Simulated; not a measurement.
# A computed series for SiC: response to strain and stress

The reference is SiC in the wurtzite structure (space group P6_3mc, No. 186; a = 3.076 Å, c = 5.048 Å). Axes: x lies along a and z along c of the hexagonal cell.

Atoms relax in every strained cell; under biaxial strain the out-of-plane vector relaxes, under stress the whole cell.

Levels (PAW): PBEsol (420 eV, spin-orbit coupling left out); r2SCAN (500 eV, scalar-relativistic without spin-orbit coupling); HSE06 (420 eV, spin-orbit coupling left out); PBEsol+SOC (420 eV, noncollinear with spin-orbit coupling).

Band gaps by level, all at the geometries relaxed with PBEsol:

| case | PBEsol | r2SCAN | HSE06 | PBEsol+SOC |
|---|---|---|---|---|
| base | 2.12 eV | 2.65 eV | 3.16 eV | 2.12 eV |
| biaxial strain +0.85 %, plane normal [001] | 2.23 eV | 2.76 eV | 3.26 eV | 2.22 eV |
| isotropic strain −0.79 % | 2.08 eV | 2.62 eV | 3.13 eV | 2.08 eV |
| uniaxial strain ε_yy = −1.68 % | 1.95 eV | 2.48 eV | 2.99 eV | 1.95 eV |
| strain tensor (xx, yy, zz, yz, xz, xy) = (+0.26, −1.81, +0.34, +0.62, +0.29, −0.74) % | 1.89 eV | 2.41 eV | 2.92 eV | 1.89 eV |
| 2 GPa uniaxial compression along x | 2.08 eV | 2.61 eV | 3.12 eV | 2.08 eV |

Higher levels are single points at the geometry relaxed with the first level. The hybrid gap comes from the SCF mesh plus the semilocal run's edge points and a few special points and is an upper bound. The spin-orbit shifts are approximate. Relaxations keep the symmetry that start and load share; stability was not tested.
